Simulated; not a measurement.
Bond-angle distributions (per cent of the angles at each element, bins of 10°) of a relaxed model of amorphous B36O54 at 1.78 g/cm³. All values below come from PBE-D3(BJ), scalar-relativistic without spin-orbit coupling (plane waves to 420 eV, PAW).

Preparation: random packing, a CHGNet melt and quench, and a DFT relaxation. O atoms were pushed apart under 1.9 Å during the dynamics, to hinder bonds among them. The hot cell started wider than the set density and was brought back towards it in steps. It is the lowest in DFT energy of 2 quenches. It is a model cell: composition and starting density were chosen by hand, and all elements were melted together. The geometry includes D3(BJ) dispersion. Its density started from a set value of 2.13 and ended at 1.78 g/cm³. The quench (nominally 540 K/ps over its main leg) was far faster than any real one, so the model tends to hold more defects than a real film. A cell of this size samples the disorder only roughly. The volume was free in the relaxation, at fixed shape.

Bonds are counted up to B-B 1.97 Å, B-O 1.62 Å, O-O 1.58 Å. Two cations that share two anions don't count as bonded, nor two that share one unless they lie closer than B-B 1.80 Å.

```json
[
 {"angle (°)": "50-60", "at B": "0", "at O": "0"},
 {"angle (°)": "60-70", "at B": "0", "at O": "0"},
 {"angle (°)": "70-80", "at B": "0", "at O": "0"},
 {"angle (°)": "80-90", "at B": "0", "at O": "0"},
 {"angle (°)": "90-100", "at B": "0", "at O": "0"},
 {"angle (°)": "100-110", "at B": "0", "at O": "2"},
 {"angle (°)": "110-120", "at B": "48", "at O": "7"},
 {"angle (°)": "120-130", "at B": "52", "at O": "31"},
 {"angle (°)": "130-140", "at B": "0", "at O": "43"},
 {"angle (°)": "140-150", "at B": "0", "at O": "11"},
 {"angle (°)": "150-160", "at B": "0", "at O": "2"},
 {"angle (°)": "160-170", "at B": "0", "at O": "4"},
 {"angle (°)": "170-180", "at B": "0", "at O": "0"}
]
```

They go with these counts of neighbours within the cut-offs, cation contacts included: B mean 3.0, most often 3; O mean 2.0, most often 2.
